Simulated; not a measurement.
cubic perovskite BaTiO3, (001) cell, strained to BaHfO3 (BaTiO3 held in this type, which need not be the stable form; untilted and non-polar, as the cell's symmetry holds it, where a distortion can lie lower; ending in P4/mmm with a mean c/a of 0.93, so no longer cubic; held in plane at the lattice of BaHfO3): strain +4.65 and +4.65 % in plane, -2.90 % along the normal after relaxing.

```
CELL_PARAMETERS angstrom
      4.20634     0.00000     0.00000
      0.00000     4.20634     0.00000
      0.00000     0.00000     3.90264
ATOMIC_POSITIONS crystal
  Ba 0.00000 0.00000 0.00000
  O  0.50000 0.50000 0.00000
  Ti 0.50000 0.50000 0.50000
  O  0.50000 0.00000 0.50000
  O  0.00000 0.50000 0.50000
```

Levels used, each named beside its values: PBE (plane waves to 420 eV, PAW); r2SCAN (plane waves to 500 eV, PAW); HSE06 (plane waves to 420 eV, PAW). Geometries and values that name no level are of the first. Scalar-relativistic, without spin–orbit coupling; the runs are not spin-polarised; PBE gaps are too small against experiment. Its k-point mesh 7×7×8, Fermi–Dirac width 0.01 eV. HSE06 ran on meshes of its own (5×5×5); its edges and gaps are taken over the mesh and over extra points off it, mostly where PBE has its edges.

All levels ran on one geometry.

```tsv
level	mesh	gap (eV)	valence edge over the mean potential (eV)	conduction edge (eV)
PBE	7×7×8	1.52	4.13	5.65
r2SCAN	7×7×8	1.84	3.82	5.66
HSE06	5×5×5	2.89	3.11	6.00
```
